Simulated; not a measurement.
Functionals compared on a slab of composition Si4Br (10 atoms a cell, 14.7 Å from the lowest to the highest atom), built from the crystal Si of space group 227, at the in-plane lattice given, in the program (plane waves, PAW). The structure was relaxed with PBE; the other rows are single points on it. Cutoff 420 eV (500 eV for r2SCAN). All three functionals used the same k-mesh.

End structure:

```xyz
10
Lattice="3.8396 0.0000 0.0000 1.9198 3.3252 0.0000 0.0000 0.0000 32.5000" Properties=species:S:1:pos:R:3 pbc="T T T"
Si     1.9198     1.1084    10.1949
Si     3.8396     2.2168    10.9750
Si     3.8396     2.2168    13.3425
Si     0.0000     0.0000    14.1423
Si     0.0000     0.0000    16.5065
Si     1.9198     1.1084    17.3063
Si     1.9198     1.1084    19.6738
Si     3.8396     2.2168    20.4539
Br     1.9198     1.1084     7.9535
Br     3.8396     2.2168    22.6953
```

Slab: 10 atoms; k 6x6x1, smearing 0.025 eV, dipole-corrected; all atoms relaxed; symmetry of the start imposed; no spin, no spin-orbit, no U.

```json
[
 {"functional": "PBE", "gap of the slab on its k-mesh (eV)": "0.83", "highest filled level below the top vacuum level (eV)": "5.28", "rough cost of the single point": "–"},
 {"functional": "r2SCAN", "gap of the slab on its k-mesh (eV)": "…", "highest filled level below the top vacuum level (eV)": "…", "rough cost of the single point": "around 30 core-seconds (rough)"},
 {"functional": "HSE06", "gap of the slab on its k-mesh (eV)": "1.44", "highest filled level below the top vacuum level (eV)": "5.83", "rough cost of the single point": "about 7 core-minutes (a rough figure)"}
]
```

**Question.** Fill in the missing entries.

**Answer.** 
- r2SCAN, gap of the slab on its k-mesh (eV): 1.04
- r2SCAN, highest filled level below the top vacuum level (eV): 5.52

The program is an electronic-structure code.
